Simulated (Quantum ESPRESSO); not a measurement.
Input and output of a self-consistent single point for MoSi2 (P1, 3 atoms in the cell) (Quantum ESPRESSO).

Level of theory: PBE, GBRV 1.5 ultrasoft (PBE) pseudopotentials (plane waves; Quantum ESPRESSO 7.5).

```yaml
crystal:
  lattice:
    - [-1.60500, 1.60500, 3.92500]
    - [1.60500, -1.60500, 3.92500]
    - [1.60500, 1.60500, -3.92500]
  atoms:
    - { symbol: Si, position: [0.67130, 0.66780, 0.01224] }
    - { symbol: Si, position: [0.32910, 0.33138, 0.99540] }
    - { symbol: Mo, position: [0.99960, 0.00082, 0.99236] }
```

Reference input (self-consistent single point, DFT, PBE, plane waves, GBRV 1.5 ultrasoft (PBE) pseudopotentials): ecutwfc = 40 Ry; ecutrho = 320 Ry; occupations = smearing; smearing = gauss; degauss = 0.019992 Ry; potentials = {Si: si_pbe_v1.uspp.F.UPF, Mo: mo_pbe_v1.uspp.F.UPF}; K_POINTS = automatic 8 8 10 0 0 0; conv_thr = 1e-10 Ry. This run's input differs from it in these lines:

```diff
@@ -17,3 +17,3 @@
   smearing = 'gauss'
-  degauss = 0.019992
+  degauss = 0.0073499
 /
```

Output, abridged:

```
     Self-consistent Calculation

     iteration #  1     ecut=    40.00 Ry     beta= 0.70

     Threshold (ethr) on eigenvalues was too large:
     Diagonalizing with lowered threshold

     total energy              =    -158.61947137 Ry
     estimated scf accuracy    <       0.06567430 Ry

     iteration #  2     ecut=    40.00 Ry     beta= 0.70

     total energy              =    -158.61454960 Ry
     estimated scf accuracy    <       0.10283959 Ry

     iteration #  3     ecut=    40.00 Ry     beta= 0.70

     total energy              =    -158.63805290 Ry
     estimated scf accuracy    <       0.00678714 Ry

   [... 5 blocks of this kind left out ...]

     iteration #  9     ecut=    40.00 Ry     beta= 0.70

     total energy              =    -158.63917447 Ry
     estimated scf accuracy    <          3.0E-10 Ry

     iteration # 10     ecut=    40.00 Ry     beta= 0.70
     End of self-consistent calculation

     Number of k-points >= 100: set verbosity='high' to print the bands.

     the Fermi energy is    15.9451 ev

!    total energy              =    -158.63917447 Ry
     estimated scf accuracy    <          5.2E-11 Ry
     smearing contrib. (-TS)   =      -0.00010949 Ry
     internal energy E=F+TS    =    -158.63906498 Ry

     convergence has been achieved in  10 iterations

     Forces acting on atoms (cartesian axes, Ry/au):

     atom    1 type  1   force =    -0.00735481   -0.01276957    0.00909067
     atom    2 type  1   force =     0.00112227    0.00385683    0.01540135
     atom    3 type  2   force =     0.00623254    0.00891274   -0.02449203

     Total force =     0.035655     Total SCF correction =     0.000018

          total   stress  (Ry/bohr**3)                   (kbar)     P=       15.30
   0.00009388   0.00000912  -0.00001371           13.81        1.34       -2.02
   0.00000912   0.00009029  -0.00002356            1.34       13.28       -3.47
  -0.00001371  -0.00002356   0.00012779           -2.02       -3.47       18.80

   JOB DONE.
```

The run converged in 10 iterations. Against the reference run the free energy rises by 1.5 meV/atom, the pressure hardly changes (1.55 to 1.53 GPa) and the largest force moves little (0.688 to 0.689 eV/Å).

The starting cell has typed, rounded lattice constants, without a prior relaxation at this level. Its atoms were displaced at random from the sites of space group no. 139. Spin polarisation is off.

Cost on one core of a shared machine: roughly 10 min.
